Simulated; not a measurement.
# Carrier properties of KTaO3 (Pm-3m)

```
CELL_PARAMETERS angstrom
      3.98530     0.00000     0.00000
      0.00000     3.98530     0.00000
      0.00000     0.00000     3.98530
ATOMIC_POSITIONS crystal
  K  0.50000 0.50000 0.50000
  Ta 0.00000 0.00000 0.00000
  O  0.00000 0.50000 0.00000
  O  0.50000 0.00000 0.00000
  O  0.00000 0.00000 0.50000
```

Level of theory: r2SCAN, rigid bands (plane waves, PAW, scalar-relativistic). Condition of this run: functional r2SCAN on the same cell. Cell: cell and atoms relaxed with PBEsol.

The band gap comes out as 2.64 eV and the electron conductivity mass (300 K, dilute) comes out as 0.45 mₑ. The hole conductivity mass (300 K, dilute) is 1.99 mₑ and the effective density of states N_c (300 K) is 6.1e19 cm⁻³. The effective density of states N_v (300 K) is 5.4e20 cm⁻³ and the density-of-states mass, electrons is 1.82 mₑ. The density-of-states mass, holes is 7.8 mₑ and the Seebeck coefficient, n-type 1e19 cm⁻³, 300 K is -375 μV/K. The best n-type power factor at 300 K for τ = 10 fs (best axis; densities from 1e16 to 1e21 cm⁻³ tried, whether or not they can be reached) is 25 μW/(cm·K²) at 3e20 cm⁻³. The Seebeck coefficient, p-type 1e19 cm⁻³, 300 K comes out as 554 μV/K.

Rigid bands; masses and Seebeck coefficients take one relaxation time τ for all states and one kind of carrier; polarons and phonon drag are left out. Spin-orbit coupling is left out; in KTaO3 it splits the Ta 5d t2g states at the bottom of the conduction band, so N_c, the electrons' density-of-states mass and the size of the n-type Seebeck coefficient come out too high without it. Geometry: cell and atoms relaxed with PBEsol.
